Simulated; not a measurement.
Start from W in the bcc (W type) structure (space group Im-3m, No. 229; relaxed with 0.1 eV smearing).

```yaml
crystal:
  lattice:
    - [-1.59190, 1.59190, 1.59190]
    - [1.59190, -1.59190, 1.59190]
    - [1.59190, 1.59190, -1.59190]
  atoms:
    - { symbol: W, position: [0.00000, 0.00000, 0.00000] }
```

Cartesian axes are those of the cell as printed.

Computed with PBE, no spin-orbit coupling.

For the base:

The shortest interatomic distance comes out as 2.757 Å. The band gap is zero.

Modification: the cell is stretched by 3.00 % along z with no lateral relaxation, atoms relaxed at fixed cell.

Question: Estimate the effect on the energy relative to the base, shortest interatomic distance and band gap.

Answer: The energy goes up by 22 meV/atom; the shortest interatomic distance grows by 0.028 Å (2.757 Å → 2.785 Å); the band gap remains zero.

The cells carry an imposed strain or load. Whether these cells are dynamically stable was not tested. The final runs are not spin-polarised.
